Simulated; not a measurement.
The reference is MgB2 (space group P6/mmm, No. 191; a = 3.0640 Å, c = 3.4977 Å; relaxed with 0.1 eV smearing). Axes: x lies along a and z along c of the hexagonal cell.

Calculations: PBEsol (PAW, without spin-orbit coupling).

One thing is altered: the cell is compressed by 2.50 % along x with no lateral relaxation, atoms relaxed at fixed cell.

Q: Predict the stress tensor and what it implies for the stiffness.

A: Stress of the strained cell less that of the base (GPa, compression positive):
```
   11.2     0.0     0.0
    0.0     2.0     0.0
    0.0     0.0     1.1
```

Then −Δσ_ii/ε with ε = -0.0250 gives secant stiffness values (nonlinear terms included at this strain): C11 ≈ 446 GPa, C12 ≈ 78 GPa and C13 ≈ 42 GPa.

As a check, the harmonic strain energy −½ V₀ Δσ:ε is 8.2 meV/atom; the computed energy rise is 8.2 meV/atom.

Stability against distortions was not tested. The final runs are not spin-polarised.
